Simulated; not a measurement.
Take KNbO3 (space group P4mm, No. 99; a = 3.975 Å, c = 4.110 Å) as the base.

Levels (PAW, earlier PAW set): r2SCAN (500 eV, spin-orbit coupling left out); HSE06 (420 eV, without spin-orbit coupling).

The geometry is relaxed with r2SCAN.

| Item | Result |
|---|---|
| r2SCAN band gap | 2.01 eV |

Q: What does HSE06 give at this geometry for the band gap?

A: The band gap grows by 0.90 eV (2.01 eV → 2.91 eV).

Single points use the geometry relaxed with r2SCAN. HSE06 gaps are upper bounds (no full band path). No phonon test of stability was made. This is not the structure that KNbO3 has at room temperature and ambient pressure.
